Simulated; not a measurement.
Levels about the gap of amorphous In24O38Si (63 atoms in a cell of 883 Å³, 6.38 g/cm³; zone centre alone, so wide bands show as single levels with stretches between that a denser mesh fills), at the geometry that PBE relaxed, where it gives 0.1 GPa on a denser mesh. The participation number counts the atoms over which a state spreads; weights are charges in smoothed Voronoi cells. The levels come from a single point, so bond lengths are those of that geometry. Method of the levels: PBE, scalar-relativistic without spin-orbit coupling. Sampling: the zone centre alone; Fermi-Dirac width 0.02 eV; no spin polarisation. At PBE the levels at the filled edge of the gap are localised (band-tail or defect states), and the nearest spread-out levels lie 0.6 eV apart at the zone centre. The spacing is well above the smearing width, but the spread-out bands disperse away from the zone centre, so it is a value of this cell and this one k-point.

The cell was made by melting and quenching with the CHGNet potential and then relaxed with DFT. O atoms were pushed apart under 1.9 Å during the dynamics, to hinder bonds among them. The hot cell started wider than the set density and was brought back towards it in steps. It is the lowest in DFT energy of 2 quenches. It is a model cell: composition and starting density were chosen by hand, and all elements were melted together. No dispersion term was used. Its density started from a set value of 6.30 and ended at 6.38 g/cm³. Cooling (nominally 220 K/ps over its main leg) ran many orders faster than in experiment, which tends to leave more defects and strain. One small periodic cell is one sample of the glass; other quenches scatter about these values. Volume and shape were free in the relaxation.

```
E - E(highest filled), eV  filling  participation number        largest on  weight O  weight In  weight Si
-------------------------  -------  --------------------  ----------------  --------  ---------  ---------
-0.45                       filled                  16.5   O, 3 neighbours      0.93       0.06       0.00
-0.43                       filled                  22.2   O, 4 neighbours      0.94       0.06       0.00
-0.39                       filled                  13.3   O, 3 neighbours      0.94       0.06       0.00
-0.31                       filled                  13.8   O, 4 neighbours      0.95       0.05       0.00
-0.23                       filled                  12.2   O, 3 neighbours      0.95       0.05       0.00
-0.23                       filled                   8.9   O, 3 neighbours      0.95       0.05       0.00
0.00                        filled                   3.7   O, 4 neighbours      0.95       0.05       0.00
0.31                         empty                  58.8  In, 5 neighbours      0.55       0.44       0.00
3.09                         empty                  22.6  In, 5 neighbours      0.59       0.41       0.00
3.35                         empty                  37.2  In, 6 neighbours      0.62       0.37       0.00
3.39                         empty                  35.3  In, 5 neighbours      0.60       0.40       0.00
3.48                         empty                  42.0  In, 4 neighbours      0.62       0.38       0.00
3.50                         empty                  44.1  In, 6 neighbours      0.59       0.41       0.00
3.70                         empty                  49.9  In, 5 neighbours      0.61       0.39       0.00
```

Most localised among these is the filled level at +0.00 eV, on a O atom, which has 4 neighbours (In 2.12 Å, In 2.16 Å, In 2.42 Å, In 2.66 Å).
